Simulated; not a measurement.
Lattice thermal conductivity of zinc blende CdS at 300 K from the phonon Boltzmann equation with three-phonon and isotope scattering (plane waves, PAW). Reference run: PBEsol, third-order constants from a 54-atom supercell out to 5.3 Å, harmonic mesh 6×6×6, k mesh 6×6×6, scattering mesh 15×15×15. The cell was generated from a structure type, relaxed within its symmetry, and need not be the phase found at ambient conditions. Dynamical quadrupoles are not included, which affects long acoustic waves in this non-centrosymmetric crystal.

```
run                highest ν (THz)  κ (W/m/K)
-----------------  ---------------  ---------
PBEsol, reference             8.86         22
LDA                           9.20         24
PBE                           8.42        [?]
```

Task: Fill in the missing entries.

Result: 
- PBE, κ (W/m/K): 22

The program is a quantum-chemistry and plane-wave code.
